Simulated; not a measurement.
Mg on the Ta site (epsilon TaN host)

Level of theory: PBE, PAW (plane waves to 420 eV). Set-up: 72-site cell; 4×4×4 Γ-centred k-points; start: the Ta(1) site; no spin–orbit coupling; energies good to tenths of an eV; the relaxation kept the symmetry of the starting site; flagged in the runs: a host that isn't quite at rest in this cell.

Neighbours after relaxation, in Å: of the Mg atom: N 2.07, N 2.07, N 2.07, Ta 3.00, Ta 3.00.

| charge | moment (μB) | point group | largest move off a lattice site (Å) |
|---|---|---|---|
| 0 | not spin-polarised | D3h | 0.08 |

Point groups are those of the whole cell at tolerances of 0.03 and 0.1 Å ("near" where only the looser one holds); none is given for unsettled states.

Flagged in the runs: a host that isn't quite at rest in this cell.

All states together cost very roughly 40 core-minutes.
